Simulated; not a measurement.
Consider CuAu (space group P4/mmm, No. 123; relaxed with 0.1 eV smearing).

```
CELL_PARAMETERS angstrom
      2.81285     0.00000     0.00000
      0.00000     2.81285     0.00000
      0.00000     0.00000     3.59296
ATOMIC_POSITIONS crystal
  Cu 0.00000 0.00000 0.00000
  Au 0.50000 0.50000 0.50000
```

Cartesian axes are those of the cell as printed.

The values are results of plane-wave PAW DFT at the PBEsol level (unnamed code 420 eV), no spin-orbit coupling, not measurements.

Before the change:

| Item | Result |
|---|---|
| Shortest interatomic distance | 2.680 Å |

One thing is altered: uniaxial strain ε_xx = −2.50 %, all other strain components held at zero; the atoms relax in the strained cell.

**Question.** How does this affect the energy relative to the base?

**Answer.** The energy rises by 6.5 meV/atom.

**Question.** Estimate the effect on the stress.

**Answer.** The stress (xx, yy, zz, yz, xz, xy; compression positive) is (6.2, 3.9, 4.2, 0.0, 0.0, 0.0) GPa.

Stability against distortions was not tested. The final runs are not spin-polarised.
